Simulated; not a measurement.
Here is the system:

End structure of the (101) surface of tetragonal CuAl2 in its 1x1 cell (cut with top plane Al, bottom plane Al), outermost plane spacing 0.35 Å in the ideal cut:

```xyz
18
Lattice="4.9273 0.0000 0.0000 1.2095 4.7766 0.0000 0.0000 0.0000 26.5000" Properties=species:S:1:pos:R:3 pbc="T T T"
Al     1.3572     2.7315     8.2590
Cu     0.5153     0.3790     8.5130
Al     4.1871     4.5398     8.8972
Al     4.2158     2.0522    10.0428
Cu     1.7735     1.3944    10.4369
Al     1.7393     3.9576    10.7942
Al     4.2965     4.5720    11.9659
Cu     3.0294     2.3456    12.3068
Al     0.5504     1.6579    12.6603
Al     1.7792     3.9904    13.8397
Cu     4.2274     3.3028    14.1932
Al     2.9604     1.0763    14.5340
Al     0.5902     1.6908    15.7058
Cu     5.4834     4.2539    16.0631
Al     3.0411     3.5962    16.4572
Al     3.0698     1.1086    17.6028
Cu     0.6047     0.4928    17.9871
Al     5.8997     2.9168    18.2410
```

Slab: 18 atoms, Al12Cu6, 10.2 Å thick at the start (thin: gaps and levels are the slab's own); k 8x8x1, smearing 0.1 eV, dipole-corrected; single point; on the structure that PBE left under its start's symmetry; no spin, no spin-orbit, no U.

### Question
Predict the work function of the top face from r2SCAN, at the PBE geometry.

### Answer
4.55 eV

### Question
Predict the surface energy (mean of both faces) from r2SCAN, at the PBE geometry.

### Answer
1.22 J/m^2
